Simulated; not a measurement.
# TiS2, alloy series

The parent structure is TiS2 in the CdI2 type structure (space group P-3m1, No. 164; a = 3.4104 Å, c = 5.7418 Å; layered, stacked along the Cartesian z axis).

The other end (x = 1) is SnS$_{2}$ in the CdI2 type structure (space group P-3m1, No. 164; layered, stacked along the Cartesian z axis): 23.09 Å³/atom, gap 1.76 eV.

Sn replaces a fraction x of Ti; each row is one arrangement (x, atoms in the cell, starting space group or random), fully relaxed.

Calculations: r2SCAN+rVV10/PAW, no spin-orbit coupling, earlier PAW set.

Candidates:
(a) x(Sn) = 0.5, 12 atoms, C2/c
(b) x(Sn) = 0.667, 9 atoms, C2/m
(c) x(Sn) = 0.5, 12 atoms, P2_1/m
(d) x(Sn) = 0.667, 9 atoms, P-3m1

For the base:

| Property | Result |
|---|---|
| Band gap | 0.13 eV |

Problem. Order them by band gap, highest first.

Solution. (c) x(Sn) = 0.5, 12 atoms, P2_1/m (0.89 eV), (d) x(Sn) = 0.667, 9 atoms, P-3m1 (0.77 eV), (a) x(Sn) = 0.5, 12 atoms, C2/c (0.65 eV), (b) x(Sn) = 0.667, 9 atoms, C2/m (0.62 eV)

These are small ordered cells, not random alloys; other orderings at the same x differ. Whether these cells are dynamically stable was not tested. All final runs are without spin polarisation. A zero or small gap of TiS2 can be the functional's error rather than a property of the material.
